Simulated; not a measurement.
A 55-atom cell of O interstitial in tetragonal MoSi2, charge 0, off equilibrium (a step of a relaxation). Computed with PBE, PAW (plane waves to 420 eV). 4×4×4 shifted k-points, no spin polarisation. The relaxation began from host sites. No random moves were made, so the site's symmetry is held. Other starts of this defect can end lower.

```
55
Lattice="9.651 0.000 0.000 0.000 9.651 0.000 0.000 0.000 7.873" Properties=species:S:1:pos:R:3 pbc="T T T"
Mo     0.000    -0.095    -0.036
Mo     1.704     1.609     3.973
Si     0.000    -0.251     2.636
Si     0.000     0.047     5.216
Si     1.859     1.609     1.301
Si     1.562     1.609     6.592
Mo     0.000     3.312    -0.036
Mo     1.623     4.846     3.956
Si     0.000     3.468     2.636
Si     0.000     3.170     5.216
Si     1.655     4.848     1.284
Si     1.602     4.830     6.569
Mo     0.000     6.434     0.025
Mo     1.623     8.022     3.956
Si     0.000     6.434     2.649
Si     0.000     6.434     5.262
Si     1.655     8.020     1.284
Si     1.602     8.039     6.569
Mo     3.237    -0.015    -0.019
Mo     4.825     1.609     3.911
Si     3.240    -0.047     2.652
Si     3.221     0.006     5.240
Si     4.825     1.609     1.288
Si     4.825     1.609     6.547
Mo     3.237     3.232    -0.019
Mo     4.825     4.827     3.954
Si     3.240     3.264     2.652
Si     3.221     3.211     5.240
Si     4.825     4.859     1.296
Si     4.825     4.849     6.571
Mo     3.219     6.434    -0.018
Mo     4.825     8.041     3.954
Si     3.251     6.434     2.640
Si     3.240     6.434     5.238
Si     4.825     8.009     1.296
Si     4.825     8.020     6.571
Mo     6.414    -0.015    -0.019
Mo     7.947     1.609     3.973
Si     6.411    -0.047     2.652
Si     6.430     0.006     5.240
Si     7.792     1.609     1.301
Si     8.090     1.609     6.592
Mo     6.414     3.232    -0.019
Mo     8.028     4.846     3.956
Si     6.411     3.264     2.652
Si     6.430     3.211     5.240
Si     7.996     4.848     1.284
Si     8.049     4.830     6.569
Mo     6.433     6.434    -0.018
Mo     8.028     8.022     3.956
Si     6.400     6.434     2.640
Si     6.411     6.434     5.238
Si     7.996     8.020     1.284
Si     8.049     8.039     6.569
O      0.000     1.609     1.968
```

Question: Which atoms (counted from 1) feel the largest forces, and how much energy is released by the end of this relaxation?

Answer: 
```csv
atom,Fx,Fy,Fz,size (eV/Å)
Si29,0.00,-0.33,-0.16,0.37
Si51,0.33,0.00,0.16,0.37
Si35,0.00,0.33,-0.16,0.37
Si33,-0.33,0.00,0.16,0.37
```
Relaxation lowers the energy by 0.084 eV.
